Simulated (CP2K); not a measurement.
# Short convergence ladders for Sb (R-3m, 2 atoms in the cell)

```
CELL_PARAMETERS angstrom
      4.52859     0.00000     0.00000
      2.45705     3.80408     0.00000
      2.45705     1.33800     3.56101
ATOMIC_POSITIONS crystal
  Sb 0.23350 0.23350 0.23350
  Sb 0.76650 0.76650 0.76650
```

Base method: PBEsol, GPW, DZVP-MOLOPT-SR-GTH basis, GTH-PBE potentials (GTH_POTENTIALS) in CP2K.

Base settings: CUTOFF = 400 Ry; REL_CUTOFF = 50 Ry; SMEAR/METHOD = FERMI_DIRAC; ELECTRONIC_TEMPERATURE = 1160.45 K; KPOINTS/SCHEME = MONKHORST-PACK 4 4 4; GAMMA_CENTERED = T; XC_FUNCTIONAL = PBE:PBESOL; Sb/BASIS_SET = DZVP-MOLOPT-SR-GTH-q5; Sb/POTENTIAL = GTH-PBE-q5; METHOD = GPW.

**Zone-centre phonons against the mesh**

In this ladder: EPS_SCF = 1e-08; GAMMA_CENTERED = default; EXTRAPOLATION = USE_GUESS; DX = 0.01 bohr.

Frequencies are those of the unrelaxed cell, without the LO-TO term of polar crystals.

Only quantities that move along the ladder and can be compared are tabulated.

```csv
KPOINTS/SCHEME,highest zone-centre frequency (cm⁻¹)
MONKHORST-PACK 3 3 3,143.0
MONKHORST-PACK 5 5 5,147.2
MONKHORST-PACK 7 7 7,151.7
MONKHORST-PACK 9 9 9,151.9
```

Coarsest KPOINTS/SCHEME that holds the highest zone-centre frequency within 2 cm⁻¹ of the last step, with all finer ones: MONKHORST-PACK 7 7 7; the step before is off by 4.8 cm⁻¹.

**The size of a vacancy's supercell**

On Sb (R-3m, 4 atoms in the cell), and larger cells.

Steps: 2 x 1 x 1 supercell, one Sb atom taken out, nothing relaxed; 2 x 2 x 1 supercell, one Sb atom taken out, nothing relaxed; then 2 x 2 x 2 and 3 x 2 x 2. The mesh is thinned in proportion up to 16 atoms. The 24-atom cell keeps the 2 x 2 x 2 mesh of the 16-atom one, which is denser sampling along the lengthened side, so the last step mixes the effects of size and mesh.

Only quantities that move along the ladder and can be compared are tabulated.

| atoms | unrelaxed vacancy energy (eV) |
|---|---|
| 4 | 1.780 |
| 8 | 1.896 |
| 16 | 2.004 |
| 24 | 1.474 |

Smallest size that holds the unrelaxed vacancy energy within 0.1 eV: not settled: the last two steps still differ by 0.53 eV, over half the tolerance, so the ladder does not show it.

On the base run: the starting cell has typed, rounded lattice constants, without a prior relaxation at this level. Its lattice was rescaled by up to half a per cent. Values carry the incompleteness of an atom-centred basis. The potentials were made for another functional than the one used. Without a gap this mesh is coarse (it stands for a supercell whose shortest vector is 17 Å).
